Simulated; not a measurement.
# TlI (Cmcm, No. 63)

Level of theory: HSE06 (plane waves, PAW).

Settings: plane-wave cutoff 500 eV, 6×6×4 k mesh (along the axes of the cell as run), gaussian smearing 0.02 eV, scalar-relativistic PAW data made under PBE.

Cell: relaxed at this level.

```json
{
  "volume_per_atom": "41.74 Å³/atom",
  "band_gap": "2.97 eV (on the SCF k mesh)"
}
```

Note: the cell comes from a level without a dispersion term, which matters for the spacing of layers, chains or molecules; the volume lies 7 % above that of the published cell.

Spin–orbit coupling is not included; with these elements it can move the gap by several tenths of an eV or more.

Computing time: about 100 core-minutes (a rough figure).
